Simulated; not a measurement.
diamond-type Si, (110) cell, strained to Si +3.0% (held in plane at the lattice of Si strained by +3 %): strain +3.03 and +2.95 % in plane, -1.20 % along the normal after relaxing.

```
CELL_PARAMETERS angstrom
      3.98511     0.00000     0.00000
      0.00000     5.63137     0.00000
      0.00000     0.00000     3.82146
ATOMIC_POSITIONS crystal
  Si 0.00000 0.00215 0.00000
  Si 0.50000 0.24785 0.00000
  Si 0.50000 0.50215 0.50000
  Si 0.00000 0.74785 0.50000
```

Methods: PBE (plane waves to 420 eV, PAW); r2SCAN (plane waves to 500 eV, PAW); PBE with spin-orbit coupling (plane waves to 420 eV, PAW); HSE06 (plane waves to 420 eV, PAW); HSE06 with spin-orbit coupling (plane waves to 420 eV, PAW). Geometries and values that name no level are of the first. Values not marked SOC have no spin–orbit coupling; PBE gaps are too small against experiment. Its k-point mesh 8×6×8, Fermi–Dirac width 0.01 eV. HSE06 ran on meshes of its own (5×4×5, 4×3×5); its edges and gaps are taken over the mesh and over extra points off it, mostly where PBE has its edges.

All levels ran on one geometry.

```tsv
level	mesh	gap (eV)	valence edge over the mean potential (eV)	conduction edge (eV)
PBE	8×6×8	0.41	4.48	4.89
r2SCAN	8×6×8	0.58	4.41	4.99
HSE06	5×4×5	0.97	4.14	5.10
PBE+SOC	8×6×8	0.41	4.48	4.89
HSE06+SOC	4×3×5	0.96	4.14	5.11
```
